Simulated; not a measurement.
Start of a relaxation of MgI2 on MgI2 on MgI2 on MgI2 on MgI2 (MgI2 octahedral (1T); facing atoms over hollows or bridges):

```
CELL_PARAMETERS angstrom
      4.13330     0.00000     0.00000
     -2.06665     3.57955     0.00000
      0.00000     0.00000    47.40000
ATOMIC_POSITIONS crystal
  I  0.66667 0.33333 0.18987
  Mg 0.00000 0.00000 0.22574
  I  0.33333 0.66667 0.26160
  I  0.66667 0.33333 0.32700
  Mg 0.33333 0.66667 0.36287
  I  0.00000 0.00000 0.39873
  I  0.66667 0.33333 0.46414
  Mg 0.00000 0.00000 0.50000
  I  0.33333 0.66667 0.53586
  I  0.66667 0.33333 0.60127
  Mg 0.33333 0.66667 0.63713
  I  0.00000 0.00000 0.67300
  I  0.66667 0.33333 0.73840
  Mg 0.00000 0.00000 0.77426
  I  0.33333 0.66667 0.81013
```

Level of theory: PBE+D3(BJ) (plane waves to 420 eV, PAW). Scalar-relativistic, without spin–orbit coupling. Its k-point mesh 9×9×1, Fermi–Dirac width 0.01 eV. A dipole correction is on.

Held fixed: the whole cell; free forces relaxed under 0.012 eV/Å.

Q: What does it relax into, and how much energy is released?

A: The energy falls by 0.161 eV, and the end has space group P3m1, which the start had and the run cannot lower; the largest move of an atom within the cell is 0.704 Å (I13).

```
CELL_PARAMETERS angstrom
      4.13330     0.00000     0.00000
     -2.06665     3.57955     0.00000
      0.00000     0.00000    47.40000
ATOMIC_POSITIONS crystal
  I  0.66667 0.33333 0.17602
  Mg 0.00000 0.00000 0.21145
  I  0.33333 0.66667 0.24682
  I  0.66667 0.33333 0.32035
  Mg 0.33333 0.66667 0.35570
  I  0.00000 0.00000 0.39101
  I  0.66667 0.33333 0.46482
  Mg 0.00000 0.00000 0.50016
  I  0.33333 0.66667 0.53548
  I  0.66667 0.33333 0.60875
  Mg 0.33333 0.66667 0.64408
  I  0.00000 0.00000 0.67941
  I  0.66667 0.33333 0.75326
  Mg 0.00000 0.00000 0.78864
  I  0.33333 0.66667 0.82406
```
